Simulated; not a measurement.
# Functionals side by side, with their cost (level): Hf₃N₄ (I-43d, 14 atoms in the cell)

Cell: a = 5.7032 Å, b = 5.7032 Å, c = 5.7032 Å, α = 109.47°, β = 109.47°, γ = 109.47°.

Program: an electronic-structure code, PAW files made with PBE; each row names its functional.

Base settings: basis.ecutwfc = 420 eV; kpoints.mp_grid.grid = 3 3 3; hamiltonian.xc = pbe0; hamiltonian.pseudopotentials = {kind: paw} (the program's default PAW files); scf.occupations.method = fixed.

Differences are taken from PBE0, a reference of convenience: it is no measurement, and no ranking of the functionals follows.

Core times come from one kind of shared machine and are given to one figure; runs under 30 s give none.

The starting cell comes from a database of computed structures (which also holds hypothetical and non-ambient phases and stackings), without a prior relaxation at this level. Its lattice was rescaled by a random factor within 2.5 % of one. Spin-orbit coupling is off. In the base run, with a pressure of about 16 GPa the cell is away from its equilibrium volume at this level. The program's pressure includes its estimate of the finite-basis (Pulay) stress.

```csv
level,gap on the mesh less reference (eV),pressure less reference (GPa),largest difference in the force on any atom (eV/Å),core time / reference (rough)
PBE,-1.650,4.78,0.126,–
HSE06,-0.705,-0.26,0.001,1.0
PBE0,0.000,0.00,0.000,1
```

Keys are those of the program.
